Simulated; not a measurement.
Spinel CdAl2O4, treated with BLYP (plane waves, PAW).

Settings: plane-wave cutoff 520 eV, 8×8×8 k mesh, Fermi–Dirac smearing 0.01 eV, scalar-relativistic PAW data made under PBE.

The direct gap at Γ against volume; x = 100 ln(V/11.080 Å³). One gap is withheld.

```csv
V (Å³/atom),x,gap (eV)
10.637,-4.08,?
10.858,-2.02,2.816
11.080,0.00,2.705
11.302,1.98,2.597
11.523,3.92,2.489
```

Fit a straight line to the rows shown, give the volume deformation potential and predict the withheld gap.

Means of the 4 rows: x̄ = 0.970, ȳ = 2.6517 eV. Σ(x − x̄)(y − ȳ) = -1.0782 and Σ(x − x̄)² = 19.604, so the slope is -0.0550 eV per unit of x, and dE_g/d ln V = -5.5 eV. At x = -4.08: 2.6517 + (-0.0550) × (-4.08 − (0.970)) = 2.929 eV. The run gives 2.929 eV, 0.000 eV below the line.

Spin–orbit coupling is not included.

Note: the volume lies 6 % above that of the published cell.
